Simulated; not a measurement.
Starting structure for F on the 1x1 (0001) surface of W2C (cut with top plane 3 W), one in a 1x1 cell, started at the site 'top W'.

Host crystal: W2C, a metal or without a clear band gap (PBE).

```
CELL_PARAMETERS angstrom
      5.24244     0.00000     0.00000
     -2.62122     4.54009     0.00000
      0.00000     0.00000    26.50000
ATOMIC_POSITIONS crystal
  W  0.00000 0.68516 0.36822
  W  0.31484 0.31484 0.36822
  W  0.68516 0.00000 0.36822
  C  0.33333 0.66667 0.40871
  C  0.66667 0.33333 0.40871
  W  0.00000 0.33102 0.45508
  W  0.33102 0.00000 0.45508
  W  0.66898 0.66898 0.45508
  C  0.00000 0.00000 0.50000
  W  0.00000 0.66898 0.54492
  W  0.33102 0.33102 0.54492
  W  0.66898 0.00000 0.54492
  C  0.33333 0.66667 0.59129
  C  0.66667 0.33333 0.59129
  W  0.00000 0.31484 0.63178
  W  0.31484 0.00000 0.63178
  W  0.68516 0.68516 0.63178
  F  0.00000 0.31484 0.71631
```

The numbers are results of PBE (plane waves to 420 eV, PAW), not measurements.

Set-up: 18 atoms, 7.0 Å thick at the start under the adsorbate (thin: gaps and levels are the slab's own); mesh 6x6x1; 0.1 eV smearing; dipole correction on; 8 atoms held, the rest relaxed; symmetry of the start imposed; no spin, no spin-orbit, no U, no dispersion correction. Held atoms (counted from 1): 1, 2, 3, 4, 5, 6, 7, 8.

Q: Which atoms move most when this structure relaxes, how far, and what energy is gained?

A: the energy falls by 0.81 eV. At the end it is bonded to W. In PBE it is, or lies within 0.03 eV of, the lowest of the starts that converged. Moves over a fifth of the largest (Å, atoms counted from 1):

```json
[
 {"atom": "W15", "Δx": "-0.05", "Δy": "0.08", "Δz": "0.20"},
 {"atom": "F18", "Δx": "-0.03", "Δy": "0.04", "Δz": "-0.15"},
 {"atom": "W16", "Δx": "-0.04", "Δy": "0.00", "Δz": "-0.06"},
 {"atom": "W17", "Δx": "0.02", "Δy": "0.04", "Δz": "-0.06"}
]
```

Path of the relaxation:

| step | E − E_final (eV) | largest force component (eV/Å) |
|---|---|---|
| 1 | 0.810 | 3.801 |
| 2 | 0.034 | 0.507 |
| 3 | 0.005 | 0.208 |
| 4 | 0.000 | 0.030 |
| 5 | 0.000 | 0.030 |
